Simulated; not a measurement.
## B2O3: pressure 7.5 GPa

Start from B₂O₃ (space group Cmc2_1, No. 36; a = 7.826 Å, b = 4.624 Å, c = 4.134 Å; a cell from a computed database, its experimental status unchecked).

Perturbation: cell and atoms relaxed at a pressure of 7.5 GPa.

All numbers come from PBEsol (plane waves to 420 eV, PAW, scalar-relativistic without spin-orbit coupling). k-mesh 8×8×8 (Γ-centred); smearing 0.05 eV (Fermi–Dirac).

The density rises by 0.14 g/cm³, from 3.09 g/cm³ to 3.23 g/cm³ and the enthalpy H = E + PV relative to the base's energy is +0.34 eV/atom. The band gap goes up by 0.39 eV (8.42 eV → 8.81 eV) and the gap character changes from indirect, k = (0.125, -0.125, 3/8) in the run's primitive reciprocal basis → Γ to indirect, k = (0.125, -0.125, 3/8) in the run's primitive reciprocal basis → k = (1/4, -3/8, 1/4) in the run's primitive reciprocal basis. The smallest direct gap rises by 0.29 eV (8.72 eV → 9.01 eV) and the width of the top valence band is still 0.56 eV. The electron mass (principal values) goes from 0.48, 0.60, 0.94 mₑ (at Γ) to 0.71, 1.2, 2.0 mₑ (off the special points).

Final structure:

```
CELL_PARAMETERS angstrom
      3.86180    -2.26549     0.00000
      3.86180     2.26549     0.00000
      0.00000     0.00000     4.08669
ATOMIC_POSITIONS crystal
  B  0.00138 0.32649 0.56772
  B  0.99862 0.67351 0.06772
  B  0.67351 0.99862 0.56772
  B  0.32649 0.00138 0.06772
  O  0.74011 0.25989 0.49207
  O  0.25989 0.74011 0.99207
  O  0.92980 0.66268 0.42253
  O  0.07020 0.33732 0.92253
  O  0.33732 0.07020 0.42253
  O  0.66268 0.92980 0.92253
```

Cost of the whole job for the changed cell (relaxation, final SCF and bands): about 4 core-minutes (a rough figure).

Load acts through the strain it causes; cell and atoms are relaxed under it. Masses are band curvatures over ±0.01 Å⁻¹ around the edge. Whether these cells are dynamically stable was not tested. Competing high-pressure phases were not computed.

The program is a code for electronic structure.
